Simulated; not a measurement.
PBE-D3(BJ) against PBEsol-D3(BJ): SnSe, pressure 60 GPa

Start from SnSe in the GeS type structure (space group Pnma, No. 62; a = 11.492 Å, b = 4.169 Å, c = 4.385 Å; layered, stacked along the Cartesian x axis).

(Cell as relaxed with PBE-D3(BJ).)

Levels (PAW, earlier PAW set): PBE-D3(BJ) (420 eV, no SOC); PBEsol-D3(BJ) (420 eV, no spin-orbit coupling).

Each level relaxes its own structure.

| base | PBE-D3(BJ) | PBEsol-D3(BJ) |
|---|---|---|
| volume per atom | 26.26 Å³ | 24.45 Å³ |

Modification: a hydrostatic pressure of 60 GPa.

```csv
quantity,PBE-D3(BJ),PBEsol-D3(BJ)
volume per atom,16.45 Å³,(withheld)
space group,Cmcm (No. 63),(withheld)
```

Question: Predict the PBEsol-D3(BJ) column.

Answer: 
- volume per atom, PBEsol-D3(BJ): 15.92 Å³
- space group, PBEsol-D3(BJ): Cmcm (No. 63)

PBE-D3(BJ)'s volume per atom lies 0.53 Å³ above PBEsol-D3(BJ)'s (3.3 %); the two agree on the space group. The two levels end in clearly different cell shapes (a soft spacing or a collapse), which may drive these differences. Neither level is exact; PBEsol-D3(BJ) is the comparison here, not a measurement.

A case with no gap was solved on a k-mesh chosen for an insulator, which is coarse for it. From pressure 60 GPa on, the axis ratios lie over 15 % from the base's, so the cell there is far from its starting form. Load acts through the strain it causes; cell and atoms are relaxed under it. Whether these cells are dynamically stable was not tested. Competing high-pressure phases were not computed. The final runs are not spin-polarised. Along this pressure series the structure jumps between pressure 4.2 GPa and pressure 9 GPa; cells beyond that are another form of it. Along this pressure series the structure jumps between pressure 1.8 GPa and pressure 4.2 GPa; cells beyond that are another form of it. The program warned that a D3 coordination switch lies within reach, so dispersion energies are less smooth here.
